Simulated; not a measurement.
```yaml
crystal:
  lattice:
    - [-5.48042, 5.48112, 5.48042]
    - [5.48160, -5.48112, 5.48160]
    - [5.48042, 5.48112, -5.48042]
  atoms:
    - { symbol: Zn, position: [0.99055, 0.23998, 0.74098] }
    - { symbol: Zn, position: [0.99953, 0.50000, 0.50965] }
    - { symbol: Zn, position: [0.00100, 0.76002, 0.25057] }
    - { symbol: Zn, position: [0.24893, 0.00000, 0.74893] }
    - { symbol: Zn, position: [0.99912, 0.00066, 0.99912] }
    - { symbol: Zn, position: [0.25066, 0.25032, 0.50106] }
    - { symbol: Zn, position: [0.25988, 0.50000, 0.25988] }
    - { symbol: Zn, position: [0.50034, 0.74968, 0.75074] }
    - { symbol: Zn, position: [0.25057, 0.76002, 0.00100] }
    - { symbol: Zn, position: [0.49846, 0.99934, 0.49846] }
    - { symbol: Zn, position: [0.50106, 0.25032, 0.25066] }
    - { symbol: Zn, position: [0.74983, 0.50000, 0.74983] }
    - { symbol: Zn, position: [0.50965, 0.50000, 0.99953] }
    - { symbol: Zn, position: [0.75074, 0.74968, 0.50034] }
    - { symbol: Zn, position: [0.74893, 0.00000, 0.24893] }
    - { symbol: Zn, position: [0.74098, 0.23998, 0.99055] }
    - { symbol: Se, position: [0.25085, 0.50000, 0.99853] }
    - { symbol: S, position: [0.25148, 0.75273, 0.75115] }
    - { symbol: S, position: [0.25154, 0.00271, 0.50159] }
    - { symbol: S, position: [0.49841, 0.24727, 0.99874] }
    - { symbol: S, position: [0.25112, 0.24673, 0.25112] }
    - { symbol: S, position: [0.50116, 0.50000, 0.74849] }
    - { symbol: S, position: [0.50439, 0.75327, 0.50439] }
    - { symbol: S, position: [0.74883, 0.99729, 0.99888] }
    - { symbol: S, position: [0.50159, 0.00271, 0.25154] }
    - { symbol: S, position: [0.74615, 0.24766, 0.74615] }
    - { symbol: S, position: [0.74849, 0.50000, 0.50116] }
    - { symbol: S, position: [0.99848, 0.75234, 0.99848] }
    - { symbol: S, position: [0.75115, 0.75273, 0.25148] }
    - { symbol: S, position: [0.99888, 0.99729, 0.74883] }
    - { symbol: S, position: [0.99874, 0.24727, 0.49841] }
    - { symbol: Se, position: [0.99853, 0.50000, 0.25085] }
```

The mixing enthalpy is taken against the end members in the zinc blende type, relaxed in the same cell and mesh.

These are PBE (plane waves to 420 eV, PAW) values and carry that method's errors. Scalar-relativistic, without spin–orbit coupling; PBE gaps are too small against experiment. Its k-point mesh 3×3×3, Fermi–Dirac width 0.01 eV.

Question: Give the composition and order of this alloy cell, and its volume, bond lengths, mixing enthalpy and gap.

Answer: A 32-atom cell of Zn(S,Se) started in the zinc blende structure, site fractions S 0.875, Se 0.125, short-range order -0.05 in the first shell of the mixed sites (0 is random, a negative value favours unlike neighbours), space group Fmm2 at the end, an ordered arrangement that its symmetry holds.
- volume per atom = 20.58 Å³
- S–Zn bonds = 2.362 Å on average, from 2.350 to 2.374 (56)
- Se–Zn bonds = 2.458 Å on average, from 2.454 to 2.462 (8)
- mixing enthalpy per site of the mixed sublattice = 7 meV
- departure of the mean lattice parameter from Vegard's line = under 0.15 %, inside the noise of the relaxations
- PBE gap over the mesh and listed points off it = 1.85 eV
